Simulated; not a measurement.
Results of PBE-D3(BJ) (plane waves, PAW) for AlB2-type YGa2.

Numerical settings: plane-wave cutoff 520 eV, scalar-relativistic PAW data made under PBE.

Computed at the level's own relaxed cell.

What does this level give for the equilibrium lattice constant a and c axis length?


* **equilibrium lattice constant a**: 4.184 Å
* **c axis length**: 4.021 Å

The result took about 90 core-seconds (a rough figure).

The program is a first-principles code.
